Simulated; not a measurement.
Consider W in the bcc (W type) structure (space group Im-3m, No. 229; a = 3.1835 Å). Axes: x, y, z lie along the cube axes.

Perturbation: biaxial strain +1.11 %, plane normal [110], relaxed out of plane (Cartesian); in-plane vectors clamped, the third vector and the atoms free.

Levels (PAW): PBE (420 eV, no spin-orbit coupling); PBE+SOC (420 eV, with spin-orbit coupling).

The geometry is relaxed with PBE.

- PBE pressure: -3.8 GPa

What does PBE+SOC give at this geometry for the pressure?

The pressure grows by 0.38 GPa, from -3.8 GPa to -3.5 GPa.

Single points use the geometry relaxed with PBE. The spin-orbit shifts are approximate. No phonon test of stability was made. The runs without spin-orbit coupling are not spin-polarised.
